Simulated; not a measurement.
Take PbS in the rock salt structure (space group Fm-3m, No. 225; a = 6.0090 Å) as the base.

The values are results of PBE, spin-orbit coupling left out, earlier PAW set, not measurements.

For the base:

| Item | Result |
|---|---|
| Valley order | L along ⟨111⟩ 0.50 eV; a point along ⟨110⟩, about 0.6 Å⁻¹ from Γ 1.37 eV |
| Volume per atom | 27.12 Å³ |

Now apply this change: cell and atoms relaxed at a pressure of 3 GPa.

What does the calculation give for the valley order and volume per atom after the change?

The valley order (the lowest conduction-band minima on the path, energy above the VBM, named in the base's zone) goes from L along ⟨111⟩ 0.50 eV; a point along ⟨110⟩, about 0.6 Å⁻¹ from Γ 1.37 eV to L along ⟨111⟩ 0.32 eV; a point along ⟨110⟩, about 0.7 Å⁻¹ from Γ 1.24 eV; the volume per atom drops by 1.34 Å³ (27.12 Å³ → 25.78 Å³).

With Pb present, leaving out spin-orbit coupling can change the band edges. The valley along ⟨110⟩ is located only to the nearest sampled point of the band path, so the change from 0.6 to 0.7 Å⁻¹ is not a resolved shift. Load acts through the strain it causes; cell and atoms are relaxed under it. Stability against distortions was not tested.
